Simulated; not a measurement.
Worked example: self-consistent single point of SiNi (Pm, 8 atoms in the cell) in the unnamed code.

Method: PBE (plane waves, PAW; the unnamed code).

```xyz
8
Lattice="5.1570 0.0000 0.0000 0.0000 3.3313 0.0000 0.0000 0.0000 5.5865" Properties=species:S:1:pos:R:3 pbc="T T T"
Si     4.2343     2.4984     3.3031
Si     0.9226     0.8328     2.3334
Si     3.5011     0.8328     0.4599
Si     1.6558     2.4984     5.1266
Ni     2.6195     0.8328     3.8464
Ni     2.5375     2.4984     1.7401
Ni     5.1160     2.4984     1.0532
Ni     0.0410     0.8328     4.5333
```

Reference input (self-consistent single point, DFT, PBE, plane waves, default PAW files): basis.ecutwfc = 420 eV; kpoints.mp_grid.grid = 6 8 5; hamiltonian.xc = pbe; hamiltonian.pseudopotentials = {kind: paw} (the program's default PAW files); scf.occupations.method = gaussian; scf.occupations.width = 0.1 eV. This run's input differs from it in these lines:

Unnamed-code input:
```diff
@@ -17,3 +17,3 @@
 kpoints:
-  mp_grid: { grid: [6, 8, 5] }
+  mp_grid: { grid: [4, 6, 4] }
 hamiltonian:
@@ -22,3 +22,3 @@
 scf:
-  occupations: { method: gaussian, width: 0.1 }
+  occupations: { method: tetrahedron }
 output:
```

The program printed (abridged):

```
SCF iter   1: F=—  HF=-25906.148358 eV  |F-HF|=—  |Δ(HF+E_count)|=         —  Δρ=4.25e-3  dr2=4.75e-3  ethr=1.77e-3  ⟨swp⟩=6.2  Hψ=8442  notcnv=0
all-band conjugate gradients solve this SCF's bands
preconditioner: auto → Kerker (q_TF=auto, 2.689 Å⁻¹)
SCF iter   2: F=—  HF=-25906.148141 eV  |F-HF|=—  |Δ(HF+E_count)|=   2.16e-4  Δρ=2.08e-3  dr2=1.37e-3  ethr=5.39e-6  ⟨swp⟩=2.5  Hψ=4610  notcnv=0  defer=112
SCF iter   3: F=—  HF=-25906.148106 eV  |F-HF|=—  |Δ(HF+E_count)|=   3.51e-5  Δρ=2.23e-3  dr2=3.05e-3  ethr=1.55e-6  ⟨swp⟩=2.9  Hψ=3952  notcnv=0  defer=112
   [... lines left out ...]
SCF iter  10: F=—  HF=-25906.148052 eV  |F-HF|=—  |Δ(HF+E_count)|=   2.12e-6  Δρ=3.26e-5  dr2=7.83e-7  ethr=6.25e-10  ⟨swp⟩=2.4  Hψ=3139  notcnv=0  defer=112
SCF iter  11: F=-25906.148053 eV  HF=-25906.148053 eV  |F-HF|=1.46e-9  |Δ(HF+E_count)|=   7.16e-7  Δρ=3.45e-6  dr2=5.51e-9  ethr=1.14e-10  ⟨swp⟩=5.3  Hψ=9460  notcnv=0
the band table was not solved further: it holds the bands as the self-consistency loop left them (on a frozen-density pass, as that pass's own solve left …
SCF 1 converged in 11 iterations: F = -25906.148053 eV  dr2 = 5.51e-9
Stability not checked (fill_not_monotonic)
Free energy (F): -25906.148053 eV
Internal energy: -25906.144416 eV  (E = F + TS)
E sigma→0 (E₀):  -25906.148053 eV
Entropy (-TS):   -0.003637 eV (-0.455 meV/atom)
Fermi energy:    14.921654 eV
--- Forces (eV/Å), atoms counted from 1 ---
  atom   1  Si    -0.10212007     0.00000000    -0.46995973
  atom   2  Si    -0.05494328     0.00000000    -0.04020934
  atom   3  Si    -0.02094695     0.00000000     0.11451031
  atom   4  Si     0.03146613     0.00000000     0.00737627
   [... lines left out ...]
  atom   8  Ni     0.12702511     0.00000000     0.23165126
--- Stress (GPa, compression-positive) ---
        2.852920       0.000000       0.048236
        0.000000       4.793974       0.000000
        0.048236       0.000000       2.401563
  P = ⅓ Tr σ = 3.3495 GPa (33.495 kbar)
  The stress holds the Pulay correction. Without it, at fixed plane waves, as pw.x and ABINIT print it: P = 3.2993 GPa
```

The run converged in 11 iterations. Against the reference run the free energy goes down by 4.9 meV/atom, the pressure goes from 3.46 to 3.35 GPa and the largest force goes from 0.468 to 0.481 eV/Å. These shifts are numerical: they mix the coarser k-mesh with the change of occupation scheme. In a metal such as this one, forces and stress under the tetrahedron method need not agree with the energy, so a smearing scheme is the better choice for them.

The starting cell comes from a database of computed structures (which also holds hypothetical and non-ambient phases and stackings), without a prior relaxation at this level. Its lattice was rescaled by up to half a per cent. One atom was moved a little off its site on purpose. Spin polarisation is off. With a pressure of about 3 GPa the cell is away from its equilibrium volume at this level. The unnamed code's pressure includes its estimate of the finite-basis (Pulay) stress.
